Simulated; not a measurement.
# A computed series for CdSe: response to strain

Take CdSe in the zinc blende structure (space group F-43m, No. 216; a = 6.133 Å) as the base. Axes: x, y, z lie along the cube axes.

Strains are applied to the cell and any free atomic positions relax.

Method: r2SCAN/PAW, without spin-orbit coupling.

Candidates:
(a) uniaxial strain ε_zz = −1.50 %
(b) uniaxial strain ε_zz = −0.50 %
(c) uniaxial strain ε_zz = −2.00 %

Notes on the quantities. energy relative to the base: free energy F.

Order them by energy relative to the base, lowest first.

(b) uniaxial strain ε_zz = −0.50 % (+0.2 meV/atom), (a) uniaxial strain ε_zz = −1.50 % (+1.3 meV/atom), (c) uniaxial strain ε_zz = −2.00 % (+2.3 meV/atom)

Stability against distortions was not tested.
